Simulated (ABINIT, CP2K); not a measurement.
An ABINIT input for a self-consistent single point of FeAl (P1, 2 atoms in the cell) (DFT, PBE, plane waves, norm-conserving pseudopotentials (PseudoDojo nc-sr-05 PBE standard)):

```
# FeAl, PseudoDojo nc-sr-05 PBE standard
pp_dirpath "./"
pseudos "Al.upf, Fe.upf"
acell 3*1.0
rprim
         5.4991030227    0.0000000000    0.0000000000
         0.0000000000    5.4991030227    0.0000000000
         0.0000000000    0.0000000000    5.4991030227
natom 2
ntypat 2
znucl 13 26
typat 1 2
xred
         0.4922900000    0.5006810000    0.5052760000
         0.0077100000    0.9993190000    0.9947240000
ecut 45
occopt 7
tsmear 0.136 eV
nband 15
kptopt 1
ngkpt 10 10 10
nshiftk 1
shiftk 0 0 0
nstep 50
toldfe 1.0e-09
prtwf 0
prtden 0
prtvol 1
```

Write the same calculation as an input for CP2K.

One input that does it (others would too):

```
&GLOBAL
  PROJECT calc
  RUN_TYPE ENERGY_FORCE
  PRINT_LEVEL LOW
&END GLOBAL
&FORCE_EVAL
  METHOD Quickstep
  STRESS_TENSOR ANALYTICAL
  &DFT
    BASIS_SET_FILE_NAME BASIS_MOLOPT
    POTENTIAL_FILE_NAME GTH_POTENTIALS
    &QS
      METHOD GPW
      EPS_DEFAULT 1E-10
    &END QS
    &MGRID
      CUTOFF 600
      REL_CUTOFF 40
      NGRIDS 5
    &END MGRID
    &SCF
      SCF_GUESS ATOMIC
      EPS_SCF 1E-7
      MAX_SCF 100
      ADDED_MOS 4
      &DIAGONALIZATION
        ALGORITHM STANDARD
      &END DIAGONALIZATION
      &MIXING
        METHOD BROYDEN_MIXING
        ALPHA 0.3
        NBUFFER 12
        BETA 1
      &END MIXING
      &SMEAR ON
        METHOD GAUSSIAN
        SIGMA [eV] 0.136
      &END SMEAR
    &END SCF
    &KPOINTS
      SCHEME MONKHORST-PACK 10 10 10
      GAMMA_CENTERED T
    &END KPOINTS
    &XC
      &XC_FUNCTIONAL PBE
      &END XC_FUNCTIONAL
    &END XC
    &PRINT
      &MO
        EIGENVALUES T
        OCCUPATION_NUMBERS T
        NDIGITS 8
        FILENAME mo
        &EACH
          QS_SCF 0
        &END EACH
        ADD_LAST NUMERIC
      &END MO
      &MULLIKEN OFF
      &END MULLIKEN
    &END PRINT
  &END DFT
  &SUBSYS
    &CELL
      A 2.91000000 0.00000000 0.00000000
      B 0.00000000 2.91000000 0.00000000
      C 0.00000000 0.00000000 2.91000000
      PERIODIC XYZ
    &END CELL
    &COORD
      SCALED
      Al       0.49229000     0.50068100     0.50527600
      Fe       0.00771000    -0.00068100    -0.00527600
    &END COORD
    &KIND Al
      BASIS_SET DZVP-MOLOPT-SR-GTH-q3
      POTENTIAL GTH-PBE-q3
    &END KIND
    &KIND Fe
      BASIS_SET DZVP-MOLOPT-SR-GTH-q16
      POTENTIAL GTH-PBE-q16
    &END KIND
  &END SUBSYS
  &PRINT
    &FORCES ON
    &END FORCES
    &STRESS_TENSOR ON
    &END STRESS_TENSOR
  &END PRINT
&END FORCE_EVAL
```

Basis, cutoffs, solver keys and any potentials are the target program's own. This input uses DFT PBE, GPW, DZVP-MOLOPT-SR-GTH basis, GTH-PBE potentials (GTH_POTENTIALS).

The starting cell has typed, rounded lattice constants, without a prior relaxation at this level. Its atoms were displaced at random from the sites of space group no. 221.
